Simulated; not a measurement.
Cubic perovskite BaZrO₃ was calculated with revPBE (plane waves, PAW).

Run with plane-wave cutoff 520 eV, 8×8×8 k mesh, Fermi–Dirac smearing 0.01 eV, scalar-relativistic PAW data made under PBE.

Response to compression and expansion:

```json
[
 {"V (Å³/atom)": "14.449", "P (GPa)": "10.02", "direct gap at Γ (eV)": "3.490", "smallest gap on the k mesh (eV)": "3.319"},
 {"V (Å³/atom)": "14.757", "P (GPa)": "6.31", "direct gap at Γ (eV)": "3.468", "smallest gap on the k mesh (eV)": "3.270"},
 {"V (Å³/atom)": "15.064", "P (GPa)": "2.98", "direct gap at Γ (eV)": "3.443", "smallest gap on the k mesh (eV)": "3.221"},
 {"V (Å³/atom)": "15.372", "P (GPa)": "0.00", "direct gap at Γ (eV)": "3.414", "smallest gap on the k mesh (eV)": "3.172"},
 {"V (Å³/atom)": "15.679", "P (GPa)": "-2.68", "direct gap at Γ (eV)": "3.382", "smallest gap on the k mesh (eV)": "3.123"},
 {"V (Å³/atom)": "15.987", "P (GPa)": "-5.08", "direct gap at Γ (eV)": "3.349", "smallest gap on the k mesh (eV)": "3.074"},
 {"V (Å³/atom)": "16.294", "P (GPa)": "-7.24", "direct gap at Γ (eV)": "3.313", "smallest gap on the k mesh (eV)": "3.025"}
]
```

The fundamental gap (3.17 eV at the equilibrium volume, with added k points) lies elsewhere than Γ–Γ.

Measured, for comparison: band gap 5.3 eV (temperature not stated, no zero-point or thermal correction, first of three measured values (5.3, 4.86, 4.8); as tabulated in Lindman et al. (2015), arXiv:1503.06612).

Spin–orbit coupling is not included.

The program is an electronic-structure code.
